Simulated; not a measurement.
Space group Fm-3m (No. 225); a = 5.4899 Å, b = 5.4899 Å, c = 5.4899 Å, α = 90.00°, β = 90.00°, γ = 90.00°

| atom | site | symmetry | x | y | z |
|---|---|---|---|---|---|
| Ba | 4a | m-3m | 0.0000 | 0.0000 | 0.0000 |
| O | 4b | m-3m | 0.5000 | 0.5000 | 0.5000 |
(The calculation used a cell of 2 atoms; values per cell refer to that cell.)

Unless called populations, κ holds the coherence term between modes besides the Boltzmann populations.

Problem. Estimate the lattice thermal conductivity at 300 K from a three-phonon Boltzmann calculation with natural isotopes, PBEsol density-functional theory (plane waves, PAW) (third-order constants from a 54-atom supercell out to 5.8 Å, harmonic mesh 6×6×6, k mesh 6×6×6, scattering mesh 15×15×15).

Solution. κ = 2.6 W/(m K). Four-phonon, boundary and defect scattering are left out; adding them would lower the computed value.

Computed at 300 K against measurement: lattice thermal conductivity 2.57 computed, 2.30 measured W/(m K) (+12 %; Cormac Toher, Corey Oses, Jose J. Plata et al., Physical Review Materials (2017), arXiv:1611.05714).  

The PAW data sets were generated under PBE and serve the other functionals too.

The program is an electronic-structure code.
